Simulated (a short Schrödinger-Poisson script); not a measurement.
Stack: MOS inversion layer, ZrO2 on p-type Si(100), at 300 K.

From the gate side: 14 nm ZrO2; 320 nm Si, acceptors 1.8e18 cm⁻³.

The device is made up for the run: typed textbook-type constants, with dimensions and the other settings drawn at random. ZrO2: permittivity 25, conduction-band edge (eV) 1.45, gap (eV) 5.7, electron mass (mₑ) 0.3. Si: permittivity 11.7, conduction-band edge (eV) 0, gap (eV) 1.124, Nv at 300 K (cm⁻³) 3.1e19.

Channel valleys (confinement mass, in-plane density-of-states mass, number): Δ2 0.916, 0.19, 2; Δ4 0.19, 0.417, 4. At the gate the conduction-band edge of layer 1 lies 2.02 eV − eVg above the Fermi level of the channel; the field vanishes at the back. Gaps are held at their typed values at every temperature. Mesh 0.03 nm at interfaces.

From a short Schrödinger-Poisson script (our own, NumPy): 1D Poisson equation in equilibrium, electrons quantum, Hartree (BenDaniel-Duke, 12 states a valley, the channel's in-plane mass for all, wave functions ending at the dielectric), parabolic valleys, classical holes, full ionisation, no traps, pinning or gate leakage.

```tsv
Vg (V)	electrons (cm⁻²)	C (μF/cm²)	Δ2 E0 (meV from the Fermi level)	Δ4 E0 (meV from the Fermi level)
1	2.81e9	0.324	191.8	284.5
1.1	4.61e10	0.451	119.1	214.6
1.2	3.31e11	0.864	67.1	165.3
1.3	8.95e11	1.10	39.6	140.6
1.4	1.58e12	1.19	22.8	126.5
1.5	2.32e12	1.24	10.5	116.9
1.6	3.09e12	1.27	0.7	109.7
1.7	3.88e12	1.29	-7.7	103.9
1.8	4.68e12	1.30	-15.2	99.0
1.9	5.49e12	1.31	-22.0	94.7
2	6.31e12	1.32	-28.3	90.8
2.1	7.13e12	1.33	-34.3	87.2
2.2	7.96e12	1.34	-40.0	84.0
2.3	8.79e12	1.34	-45.5	80.9
2.4	9.63e12	1.35	-50.8	78.0
2.5	1.05e13	1.35	-55.9	75.2
```

Gate voltages with under 1e9 electrons/cm² are left out.

Task: At Vg = 2.5 V the lowest Δ2 subband lies at -55.9 meV from the Fermi level. How many electrons does it hold, and what share of all?

Result: The two-dimensional density of states is g m/(πħ²) = 1.59e11 cm⁻² meV⁻¹ (both spins), kT = 25.9 meV, so n = D kT ln(1 + exp(−E/kT)) = 9.33e12 cm⁻², 0.89 of the 1.05e13 cm⁻² in all.

Task: Compare the slope of the sheet density between 2.3 and 2.5 V with the geometric capacitance of the layers between gate and channel.

Result: q Δn/ΔV = 1.37 μF/cm²; ε0/Σ(t/ε) = 1.58 μF/cm². The ratio is 0.87: the channel acts as a further capacitance in series.
